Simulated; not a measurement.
Consider a 20-atom cell of K(Ta,Nb)O3 started in the perovskite structure, site fractions Ta 0.500, Nb 0.500, short-range order +0.33 among the nearest mixed sites (0 is random, a negative value favours unlike neighbours), space group Cm at the end. Its start:…

```
CELL_PARAMETERS angstrom
      4.05085     4.04716     0.00029
     -4.05674     4.05304     0.00643
     -0.00614     0.00669     8.16486
ATOMIC_POSITIONS crystal
  K  0.00104 0.99041 0.99262
  K  0.00198 0.99210 0.49551
  K  0.50039 0.49099 0.99190
  K  0.50107 0.49222 0.49453
  Nb 0.50166 0.98242 0.23928
  Ta 0.50234 0.98851 0.74069
  Nb 0.00158 0.48236 0.23942
  Ta 0.00214 0.48847 0.74083
  O  0.50094 0.00491 0.00334
  O  0.50198 0.00651 0.50688
  O  0.00069 0.50538 0.00332
  O  0.00172 0.50638 0.50691
  O  0.25074 0.76068 0.25376
  O  0.25260 0.75523 0.75431
  O  0.75122 0.26037 0.25388
  O  0.75239 0.25537 0.75466
  O  0.25074 0.26037 0.25284
  O  0.25019 0.25556 0.75377
  O  0.75038 0.75994 0.25356
  O  0.75035 0.75569 0.75427
```

The numbers are results of PBE (plane waves to 420 eV, PAW), not measurements. Spin–orbit coupling is left out; the runs are not spin-polarised; PBE gaps are too small against experiment. Its k-point mesh 4×4×3, Fermi–Dirac width 0.01 eV.

Q: Predict the alloy's volume, bond lengths and gap.

A: 
- volume per atom: 13.25 Å³
- K–O bonds: 2.862 Å on average, from 2.788 to 2.945 (48)
- K–Ta bonds: 3.504 Å on average, from 3.466 to 3.550 (16)
- K–Nb bonds: 3.506 Å on average, from 3.416 to 3.612 (16)
- Nb–O bonds: 2.030 Å on average, from 1.890 to 2.168 (12)
- PBE gap over the mesh and listed points off it: 2.34 eV
